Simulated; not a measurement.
**A computed series for ZrC: response to strain**

Start from ZrC in the rock salt structure (space group Fm-3m, No. 225; relaxed with 0.1 eV smearing).

```xyz
2
Lattice="0.0000 2.3544 2.3544 2.3544 0.0000 2.3544 2.3544 2.3544 0.0000" Properties=species:S:1:pos:R:3 pbc="T T T"
Zr     0.0000     0.0000     0.0000
C      2.3544     2.3544     2.3544
```

Cartesian axes are those of the cell as printed.

Strains are applied to the cell and any free atomic positions relax; under biaxial strain the out-of-plane vector relaxes too.

Method: plane-wave PAW DFT at the PBE level (unnamed code 420 eV), without spin-orbit coupling.

```csv
"biaxial strain, plane normal [111], relaxed out of plane (%)",out-of-plane strain (%)
-2.5,1.43
-2.08,1.18
-1.67,0.95
-1.25,?
-0.83,0.47
-0.42,0.24
0,0.00
```

**Question.** Fit ε⊥ = −νε + γε² (strains in %) to the rows shown and predict the withheld row.

**Answer.** Least squares on the printed values gives ν = 0.56 (the biaxial Poisson response) and γ = 0.003 (largest residual 0.00 %); this predicts 0.71 %, and the run gives 0.71 %, in agreement.

Whether these cells are dynamically stable was not tested. The final runs are not spin-polarised.
